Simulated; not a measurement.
Structure of zinc-blende BP, P on a B site (periodic cell): The frame is taken from a snapshot of dynamics held at 800 K (mean kinetic temperature of the stretch 775 K), run with the CHGNet potential and a short-range wall. The name is that of the starting crystal, which the dynamics can distort; the cell is held at a set size, which can lie a per cent or two off the relaxed lattice, and any defect was built in by hand and is neutral. The stretch lasted under a few ps.

```
CELL_PARAMETERS angstrom
      9.22365     0.00000     0.00000
      0.00000     9.22365     0.00000
      0.00000     0.00000     9.22365
ATOMIC_POSITIONS crystal
  B  0.98724 0.99861 0.00409
  P  0.12627 0.13803 0.38291
  B  0.99302 0.26458 0.25568
  P  0.11182 0.35152 0.11918
  B  0.26058 0.01301 0.25087
  P  0.39621 0.14312 0.12008
  B  0.24639 0.25096 0.99713
  P  0.39341 0.37909 0.37802
  B  0.00224 0.00583 0.48162
  P  0.12616 0.13118 0.85819
  B  0.99988 0.23997 0.72971
  P  0.11445 0.37941 0.63151
  B  0.27148 0.01586 0.76763
  P  0.35095 0.13058 0.60686
  B  0.24724 0.26553 0.51193
  P  0.36798 0.38381 0.87944
  B  0.99364 0.48935 0.00349
  P  0.12208 0.61657 0.37923
  B  0.01163 0.73482 0.24554
  P  0.12253 0.89285 0.12195
  B  0.22918 0.50740 0.25874
  P  0.35711 0.64329 0.11614
  B  0.24188 0.77382 0.01362
  P  0.37342 0.87186 0.36928
  B  0.98396 0.49453 0.52264
  P  0.07655 0.59980 0.86115
  B  0.00150 0.76365 0.74822
  P  0.13248 0.86370 0.63302
  B  0.23754 0.48721 0.77711
  P  0.39432 0.62155 0.63442
  B  0.28173 0.74095 0.52374
  P  0.38639 0.86441 0.89476
  B  0.53409 0.00057 0.00361
  P  0.62239 0.12396 0.36030
  B  0.50157 0.26270 0.24881
  P  0.63230 0.38776 0.12833
  B  0.74616 0.97748 0.26835
  P  0.86911 0.12343 0.14716
  B  0.73773 0.25177 0.00805
  P  0.86553 0.38421 0.38112
  B  0.48949 0.99120 0.49373
  P  0.63375 0.12536 0.87351
  P  0.49776 0.24390 0.72493
  P  0.63211 0.37369 0.59605
  B  0.75682 0.01327 0.74657
  P  0.89263 0.12087 0.60745
  B  0.76505 0.24161 0.47098
  P  0.87261 0.35084 0.88362
  B  0.48908 0.50875 0.99928
  P  0.63407 0.64716 0.38511
  B  0.49817 0.73772 0.22666
  P  0.62169 0.86266 0.12182
  B  0.74269 0.51950 0.25298
  P  0.86320 0.63815 0.11846
  B  0.74388 0.75780 0.00103
  P  0.87088 0.86491 0.37568
  B  0.51213 0.52334 0.49334
  P  0.63947 0.61301 0.89514
  B  0.51841 0.71433 0.77049
  P  0.63824 0.87440 0.62549
  B  0.77146 0.48343 0.76005
  P  0.86587 0.61286 0.62938
  B  0.75004 0.75736 0.50870
  P  0.87940 0.87826 0.87626
```

The numbers are results of PBE, scalar-relativistic without spin-orbit coupling (plane waves to 420 eV, PAW), not measurements. Sampling: a 2×2×2 Γ-centred mesh; Fermi-Dirac width 0.02 eV; no spin polarisation.

What static pressure (without the ions' kinetic part) does the frame have on this sampling and cutoff?

-0.40 GPa

Give the forces on the atoms.


| atom | Fx | Fy | Fz |
|---|---|---|---|
| B1 | 1.11 | 1.79 | 0.00 |
| P2 | 0.75 | 0.10 | -1.92 |
| B3 | -0.37 | -1.90 | 0.88 |
| P4 | 1.57 | 4.11 | 0.78 |
| B5 | -0.85 | 0.27 | -0.22 |
| P6 | -1.94 | -2.22 | -0.26 |
| B7 | 0.75 | -0.67 | -0.35 |
| P8 | -2.79 | 1.75 | 0.15 |
| B9 | 0.64 | -2.36 | 1.19 |
| P10 | -0.12 | -1.08 | 2.45 |
| B11 | 0.30 | 0.75 | 2.20 |
| P12 | 1.63 | -0.10 | 0.44 |
| B13 | -1.07 | -2.23 | -1.17 |
| P14 | 1.02 | -4.45 | 0.37 |
| B15 | -0.95 | 1.15 | -2.26 |
| P16 | 0.15 | -0.73 | 1.97 |
| B17 | -2.01 | -0.86 | 0.69 |
| P18 | -0.74 | 1.07 | 2.58 |
| B19 | -1.47 | 2.28 | 0.01 |
| P20 | -0.05 | -0.58 | 1.91 |
| B21 | 2.88 | -2.68 | -2.53 |
| P22 | -0.26 | -3.42 | 1.13 |
| B23 | 0.23 | -1.00 | -1.70 |
| P24 | 0.30 | -0.61 | -0.07 |
| B25 | 1.50 | 0.30 | -2.97 |
| P26 | 4.36 | 2.31 | 0.60 |
| B27 | -1.70 | -2.51 | 0.43 |
| P28 | 1.73 | 2.09 | -1.28 |
| B29 | -1.31 | 2.01 | -3.52 |
| P30 | -0.68 | -1.63 | 1.47 |
| B31 | -3.34 | 1.72 | -2.43 |
| P32 | 0.43 | 1.69 | -1.94 |
| B33 | -3.49 | 0.34 | -0.37 |
| P34 | -0.12 | -0.96 | 1.67 |
| B35 | 1.58 | -0.20 | -0.38 |
| P36 | -2.46 | 0.13 | 0.27 |
| B37 | -1.03 | 1.63 | -2.73 |
| P38 | -0.59 | -0.70 | -1.69 |
| B39 | 1.10 | -0.58 | 0.26 |
| P40 | 1.85 | 1.44 | -2.05 |
| B41 | 1.47 | 1.36 | 0.23 |
| P42 | 1.07 | -0.93 | 1.05 |
| P43 | 0.40 | 1.43 | 1.72 |
| P44 | 2.15 | 1.34 | 0.56 |
| B45 | 0.89 | -1.12 | -0.81 |
| P46 | -2.92 | 0.10 | 0.42 |
| B47 | -2.18 | -1.16 | 2.39 |
| P48 | 1.01 | 0.84 | -0.92 |
| B49 | 0.81 | -0.46 | 0.98 |
| P50 | -1.78 | -1.36 | -2.81 |
| B51 | -0.07 | 1.58 | 3.04 |
| P52 | 1.46 | 1.79 | 1.61 |
| B53 | 1.12 | -0.43 | 0.34 |
| P54 | 2.41 | -2.14 | 1.43 |
| B55 | 1.50 | -0.50 | -1.00 |
| P56 | 2.75 | -0.09 | 0.62 |
| B57 | -0.47 | -2.35 | 0.47 |
| P58 | -0.17 | -0.87 | -1.83 |
| B59 | -0.77 | 3.58 | -1.18 |
| P60 | -2.67 | 1.15 | 1.84 |
| B61 | -2.55 | 0.25 | 0.13 |
| P62 | 0.16 | 2.97 | 0.89 |
| B63 | 1.49 | -0.97 | -0.31 |
| P64 | -1.61 | 0.52 | -0.42 |
(forces in eV/Å)
